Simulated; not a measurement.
## A self-consistent single point of a (001) slab of Be2C (cut from a parent of space group no. 225; 12 atoms in the cell) with the unnamed code

Method of the run: PBE, PAW files (plane waves; the unnamed code).

Input as run:

Unnamed-code input:
```yaml
# Be2C
crystal:
  lattice:
    - [3.071651, 0.000000, 0.000000]
    - [-3.071651, 3.071651, 0.000000]
    - [0.000000, 0.000000, 21.567900]
  atoms:
    - { symbol: Be, position: [0.500000, 0.500000, 0.424812] }
    - { symbol: Be, position: [0.500000, 0.000000, 0.424812] }
    - { symbol: Be, position: [0.500000, 0.000000, 0.324556] }
    - { symbol: Be, position: [0.500000, 0.500000, 0.324556] }
    - { symbol: Be, position: [0.500000, 0.500000, 0.625318] }
    - { symbol: Be, position: [0.500000, 0.000000, 0.625318] }
    - { symbol: Be, position: [0.500000, 0.000000, 0.525063] }
    - { symbol: Be, position: [0.500000, 0.500000, 0.525063] }
    - { symbol: C, position: [0.000000, 0.000000, 0.474937] }
    - { symbol: C, position: [0.000000, 0.500000, 0.374682] }
    - { symbol: C, position: [0.000000, 0.000000, 0.675444] }
    - { symbol: C, position: [0.000000, 0.500000, 0.575193] }
basis:
  ecutwfc: 420.0 eV
kpoints:
  mp_grid:
    grid: [15, 15, 1]
hamiltonian:
  xc: pbe
  pseudopotentials:
    paw: { folder: ./paw }
    kind: paw
scf:
  occupations:
    method: methfessel_paxton
    width: 0.2 eV
output:
  forces: true
  eigenvalues: true
  stress: true
```

Output, abridged:

```
WARN dft: RAYON_NUM_THREADS=1 ignored (pool sized by the plan → 1); use --threads N
Pseudopotentials: kind: paw
Pseudopotential: Be, paw, valence charge 2
Pseudopotential: C, paw, valence charge 4
Crystal: 12 atoms, lattice volume = 203.494 Å³
Basis set: ecut = 420 eV, 4009 PW (Γ), exchange–correlation on 48×60×300 points (8 copies of the dense FFT grid, shifted against one another)
Bands: 28, of which v1, the nominal top of the filled ones, is band 16 counted from 1 (15 counted from 0)
Symmetry: 8 space group operations
Space group: P4mm (ITA 99), of the structure as read, at distance tolerance 5.9e-5 Å
k-points: 36 of 225
Initial density: superposition of atomic densities (neutral atoms: chi_scale 0, normalization atom)
Initial wavefunctions: pseudopotential atomic-orbital guess
Eigensolver: davidson
Functional: x = pbe(κ = 0.804, μ = 0.2195149727645171), c = pbe(β = 0.06672455060314922)
SCF iter   1: F=—  HF=-1746.813625 eV  |F-HF|=—  |Δ(HF+E_count)|=         —  Δρ=6.75e-2  dr2=4.24e1  ethr=3.10e-3  ⟨swp⟩=13.8  Hψ=9769  notcnv=0  defer=35
all-band conjugate gradients solve this SCF's bands
preconditioner: auto → LDOS
SCF iter   2: F=—  HF=-1743.733019 eV  |F-HF|=—  |Δ(HF+E_count)|=    3.08e0  S|Δr|=    0.00e0  Δρ=4.24e-2  dr2=6.13e0  ethr=3.10e-3  ⟨swp⟩=3.2  Hψ=2893  notcnv=0  defer=165
SCF iter   3: F=—  HF=-1742.763043 eV  |F-HF|=—  |Δ(HF+E_count)|=   9.70e-1  S|Δr|=    0.00e0  Δρ=1.80e-2  dr2=1.30e0  ethr=3.10e-3  ⟨swp⟩=5.1  Hψ=3152  notcnv=0  defer=162
SCF iter   4: F=—  HF=-1742.475659 eV  |F-HF|=—  |Δ(HF+E_count)|=   2.87e-1  S|Δr|=    0.00e0  Δρ=4.32e-3  dr2=1.36e-1  ethr=3.10e-3  ⟨swp⟩=3.2  Hψ=2159  notcnv=0  defer=171
SCF iter   5: F=—  HF=-1742.455862 eV  |F-HF|=—  |Δ(HF+E_count)|=   1.98e-2  S|Δr|=    0.00e0  Δρ=1.44e-3  dr2=3.41e-2  ethr=4.26e-4  ⟨swp⟩=2.4  Hψ=1459  notcnv=0  defer=171
SCF iter   6: F=—  HF=-1742.452327 eV  |F-HF|=—  |Δ(HF+E_count)|=   3.54e-3  S|Δr|=    0.00e0  Δρ=5.64e-4  dr2=5.93e-3  ethr=1.07e-4  ⟨swp⟩=1.5  Hψ=1357  notcnv=0  defer=165
SCF iter   7: F=—  HF=-1742.451746 eV  |F-HF|=—  |Δ(HF+E_count)|=   5.81e-4  S|Δr|=    0.00e0  Δρ=3.49e-4  dr2=2.25e-3  ethr=1.85e-5  ⟨swp⟩=1.8  Hψ=1131  notcnv=0  defer=165
SCF iter   8: F=—  HF=-1742.451546 eV  |F-HF|=—  |Δ(HF+E_count)|=   2.00e-4  S|Δr|=    0.00e0  Δρ=1.63e-4  dr2=3.11e-4  ethr=7.03e-6  ⟨swp⟩=2.3  Hψ=1124  notcnv=0  defer=165
SCF iter   9: F=—  HF=-1742.451510 eV  |F-HF|=—  |Δ(HF+E_count)|=   3.55e-5  S|Δr|=    0.00e0  Δρ=7.50e-5  dr2=3.11e-5  ethr=9.73e-7  ⟨swp⟩=2.4  Hψ=1360  notcnv=0  defer=165
SCF iter  10: F=—  HF=-1742.451537 eV  |F-HF|=—  |Δ(HF+E_count)|=   2.69e-5  S|Δr|=    0.00e0  Δρ=2.77e-5  dr2=3.11e-6  ethr=9.71e-8  ⟨swp⟩=2.6  Hψ=1568  notcnv=0  defer=165
SCF iter  11: F=—  HF=-1742.451537 eV  |F-HF|=—  |Δ(HF+E_count)|=   2.20e-7  S|Δr|=    0.00e0  Δρ=1.24e-5  dr2=4.81e-7  ethr=9.71e-9  ⟨swp⟩=2.3  Hψ=1463  notcnv=0  defer=165
SCF iter  12: F=-1742.451537 eV  HF=-1742.451537 eV  |F-HF|=4.46e-9  |Δ(HF+E_count)|=   9.04e-8  S|Δr|=    0.00e0  Δρ=5.30e-6  dr2=8.38e-8  ethr=3.13e-10  ⟨swp⟩=20.8  Hψ=8144  notcnv=0
SCF 1 converged in 12 iterations: F = -1742.451537 eV  dr2 = 8.38e-8
SCF converged after 12 iterations
Stability not checked (fill_not_monotonic)
Free energy (F): -1742.451537 eV
Harris-Foulkes:  -1742.451537 eV  (|F-HF|=4.46e-9)
Internal energy: -1742.455356 eV  (E = F + TS)
E sigma→0 (E₀):  -1742.452492 eV
Entropy (-TS):   0.003819 eV (0.318 meV/atom)
Fermi energy:    0.195519 eV
--- Per-component energies (eV) ---
  E_band       = -184.771432
  E_kinetic    = 513.319794
  E_local      = -12833.194002  (includes V_loc(G=0)·N_el)
  E_nonlocal   = 123.591917
  E_hartree    = 6224.355685
  E_xc         = -349.809245
  E_vxc        = -395.387761  (∫ρ·V_xc dr)
  E_paw        = -870.325723  (= ΣΔE_a)
  E_vpaw       = -41.830272  (= ΣTr[D̂ρ^β])
  E_aug_tail   = 0.000054  (compensation charges beyond the density's cutoff)
  E_ewald      = 5449.606164
  E_smearing   = 0.003819  (= −TS)
  E_closure    = -0.000000  (closes the sum)
  Σ components = -1742.451537   (vs F -1742.451537, Δ=0.00e0)
--- Forces (eV/Å), atoms counted from 1 ---
  atom   1  Be    -0.00000000     0.00000000    -0.07554739
  atom   2  Be     0.00000000    -0.00000000    -0.07554739
  atom   3  Be     0.00000000     0.00000000     0.18420436
  atom   4  Be     0.00000000     0.00000000     0.18420436
  atom   5  Be    -0.00000000     0.00000000     1.31904560
  atom   6  Be    -0.00000000     0.00000000     1.31904560
  atom   7  Be    -0.00000000     0.00000000     0.08832015
  atom   8  Be     0.00000000     0.00000000     0.08832015
  atom   9  C     -0.00000000     0.00000000    -0.08707242
  atom  10  C     -0.00000000     0.00000000    -0.24360081
  atom  11  C      0.00000000     0.00000000    -2.29153621
  atom  12  C      0.00000000     0.00000000    -0.40975625
  max |Σ_I F_I| component: 7.97e-5 eV/Å
--- Stress (GPa, compression-positive) ---
       -2.756947       0.000000       0.000000
        0.000000      -2.756947       0.000000
        0.000000       0.000000      -2.023053
  P = ⅓ Tr σ = -2.5123 GPa (-25.123 kbar)
  The stress holds the Pulay correction. Without it, at fixed plane waves, as pw.x and ABINIT print it: P = -2.5753 GPa
--- Band table (eV; the first three rows and the last of 36) ---
  k-point 0: bands = ["-14.7276", "-13.7372", "-12.4466", "-10.1349", "-6.3126", "-4.4064", "-4.4064", "-4.3137", "-3.2311", "-3.2311", "-2.1383", "-1.6086", "-1.6086", "-0.4154", "0.3408", "0.7331", "0.7331", "1.8577", "3.6469", "4.2739", "4.4693", [...]
  k-point 1: bands = ["-14.6814", "-13.6936", "-12.4102", "-10.1080", "-6.2986", "-4.7896", "-4.3551", "-4.2579", "-3.5027", "-3.1873", "-2.2351", "-1.7694", "-1.5833", "-0.4001", "0.1362", "0.7416", "0.7793", "2.0865", "3.7036", "4.3114", "4.5121", [...]
  k-point 2: bands = ["-14.5433", "-13.5645", "-12.3056", "-10.0342", "-6.2895", "-5.4652", "-4.5929", "-4.2027", "-3.8856", "-3.0591", "-2.7913", "-1.8788", "-1.5145", "-0.6422", "-0.0798", "0.7372", "0.7610", "2.6098", "3.5952", "4.5961", [...]
  k-point 35: bands = ["-11.4477", "-11.3763", "-11.1078", "-9.0660", "-6.5736", "-6.5516", "-6.1126", "-5.8507", "-5.7966", "-5.3552", "-5.1164", "-5.0588", "-4.8569", "-2.1713", "-2.0760", "-2.0326", "-0.7103", "2.4129", "3.2801", "3.5139", [...]
```

The run converged in 12 iterations.

The starting cell comes from a database of computed structures (which also holds hypothetical and non-ambient phases and stackings), without a prior relaxation at this level. The slab is cut from that crystal, and its faces are unrelaxed. Its lattice was rescaled in the plane by a random factor within 2.5 % of one. Spin polarisation is off, though cut faces can carry moments; the slab shows no gap. The two faces of this cut differ, and no dipole correction was used. Forces in this geometry exceed 1 eV/Å.
